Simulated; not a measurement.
A zone-centre phonon calculation of TiPt3 (P6_3/mmc, 8 atoms in the cell) with the program.

Computed with LDA (PW92), PAW files made with PBE (plane waves).

```yaml
crystal:
  lattice:
    - [5.66955, 0.00000, 0.00000]
    - [-2.83477, 4.90997, 0.00000]
    - [0.00000, 0.00000, 4.56803]
  atoms:
    - { symbol: Ti, position: [0.33333, 0.66667, 0.75000] }
    - { symbol: Ti, position: [0.66667, 0.33333, 0.25000] }
    - { symbol: Pt, position: [0.16720, 0.33441, 0.25000] }
    - { symbol: Pt, position: [0.83279, 0.66559, 0.75000] }
    - { symbol: Pt, position: [0.83279, 0.16720, 0.75000] }
    - { symbol: Pt, position: [0.16720, 0.83279, 0.25000] }
    - { symbol: Pt, position: [0.66559, 0.83279, 0.25000] }
    - { symbol: Pt, position: [0.33441, 0.16720, 0.75000] }
```

Reference input (self-consistent single point, DFT, LDA (PW92), plane waves, PAW files made with PBE): kpoints.mp_grid.grid = 5 5 5; hamiltonian.xc = lda; hamiltonian.pseudopotentials = {kind: paw} (the program's default PAW files); scf.occupations.method = gaussian; scf.occupations.width = 0.0073 Ry. This run's input differs from it in these lines:

```diff
@@ -21,6 +21,4 @@
   occupations: { method: gaussian, width: 0.0073 Ry }
-output:
-  forces: true
-  eigenvalues: true
-  stress: true
+phonons:
+  method: dfpt
```

Output, abridged:

```
SCF iter   1: F=—  HF=-78410.029903 eV  |F-HF|=—  |Δ(HF+E_count)|=         —  Δρ=3.98e-1  dr2=4.04e2  ethr=3.10e-3  ⟨swp⟩=4.4  Hψ=6083  notcnv=0  defer=2
all-band conjugate gradients solve this SCF's bands
preconditioner: auto → Kerker (q_TF=auto, 2.745 Å⁻¹)
SCF iter   2: F=—  HF=-78388.685857 eV  |F-HF|=—  |Δ(HF+E_count)|=    2.13e1  Δρ=1.45e-1  dr2=6.16e1  ethr=3.10e-3  ⟨swp⟩=3.0  Hψ=4584  notcnv=0  defer=109
   [... lines left out ...]
SCF iter   9: F=—  HF=-78384.652316 eV  |F-HF|=—  |Δ(HF+E_count)|=   4.62e-6  Δρ=7.79e-6  dr2=1.13e-7  ethr=1.22e-9  ⟨swp⟩=1.6  Hψ=2095  notcnv=0  defer=125
SCF iter  10: F=—  HF=-78384.652316 eV  |F-HF|=—  |Δ(HF+E_count)|=   1.75e-8  Δρ=1.78e-6  dr2=7.29e-9  ethr=8.56e-11  ⟨swp⟩=2.1  Hψ=2908  notcnv=0  defer=125
SCF iter  11: F=—  HF=-78384.652316 eV  |F-HF|=—  |Δ(HF+E_count)|=  8.44e-10  Δρ=2.62e-7  dr2=5.79e-11  ethr=5.52e-12  ⟨swp⟩=2.0  Hψ=2203  notcnv=0  defer=125
SCF iter  12: F=-78384.652316 eV  HF=-78384.652316 eV  |F-HF|=1.46e-11  |Δ(HF+E_count)|=  1.46e-11  Δρ=4.78e-8  dr2=1.85e-12  ethr=1.00e-12  ⟨swp⟩=10.9  Hψ=9750  notcnv=0
SCF 1 converged in 12 iterations: F = -78384.652316 eV  dr2 = 1.85e-12
DFPT response loops at Γ: preconditioner auto → Kerker (q_TF=auto, 2.745 Å⁻¹) (partly filled bands, converged f_vac=0.000) …
Free energy (F): -78384.652316 eV
Internal energy: -78384.638187 eV  (E = F + TS)
E sigma→0 (E₀):  -78384.645251 eV
Entropy (-TS):   -0.014130 eV (-1.766 meV/atom)
Fermi energy:    19.931246 eV
--- Phonons (Γ-DFPT): 5 representative perturbations + reference, on 27 of 125 k-points (Σ response iterations 18) ---
  k mesh reduced under 4 symmetry operations, with k and −k counted as one. Each operation leaves every solved displacement unchanged or reverses it
  ASR residual: 9.337e-5 → 0.000e0 eV/Å²; symmetrization residual: 5.580e-5 eV/Å²
  ASR residual per site (eV/Å²): 4.88e-5 4.88e-5 9.34e-5 9.34e-5 8.58e-5 8.58e-5 8.58e-5 8.58e-5
  Γ frequencies (cm⁻¹): 0.00 0.00 0.00 55.36 76.61 76.61 84.97 84.97 105.60 108.32 108.32 115.96 115.96 121.72 121.72 124.02 127.13 150.03 151.63 151.63 152.09 152.11 152.11 160.30
  non-analytic LO–TO correction: not included (Born effective charges unavailable; polar crystals: no LO–TO splitting at Γ)
```

The run converged in 12 iterations. 

Summary of the result:
Free energy E − TS (on the zero of these files): -78384.6523 eV
Fermi level (on the code's own zero): 19.93 eV
Zone-centre frequencies (cm⁻¹; negative means imaginary): 0, 0, 0, 55, 77, 77, 85, 85, 106, 108, 108, 116, 116, 122, 122, 124, 127, 150, 152, 152, 152, 152, 152, 160

The starting cell comes from a database of computed structures (which also holds hypothetical and non-ambient phases and stackings), without a prior relaxation at this level. Its lattice was rescaled by a random factor within 2.5 % of one. At this level the cell is strongly stretched (pressure about −20 GPa), so these frequencies aren't those of the relaxed crystal; stretching generally softens them. Spin polarisation is off.

Cost on one core of a shared machine: roughly 2 min.

Keys are those of the program.
